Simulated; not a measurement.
Take LiTaO$_{3}$ (space group R3c, No. 161) as the base.

```
LiTaO3
1.0
    2.56833     1.48282     4.60031
   -2.56833     1.48282     4.60031
    0.00000    -2.96565     4.60031
Li Ta O
2 2 6
Cartesian
  0.00000   0.00000   9.72721
  0.00000   0.00000   2.82675
  0.00000   0.00000  13.63339
  0.00000   0.00000   6.73293
 -0.64045   1.43690   8.08286
  1.56461  -0.16381   8.08286
 -0.92417  -1.27309   8.08286
  1.00371   1.31902   5.78271
  0.64045  -1.52875   5.78271
 -1.64416   0.20973   5.78271
```

Method: plane-wave PAW DFT at the r2SCAN level (unnamed code 500 eV), without spin-orbit coupling.

Before the change:

c/a ratio: 2.687
Lattice parameter a: 5.137 Å

One thing is altered: a hydrostatic pressure of 3 GPa.

What does the calculation give for the c/a ratio and lattice parameter a after the change?

The c/a ratio goes up by 0.008, from 2.687 to 2.695; the lattice parameter a falls by 0.042 Å to 5.095 Å.

Load acts through the strain it causes; cell and atoms are relaxed under it. No phonon test of stability was made.
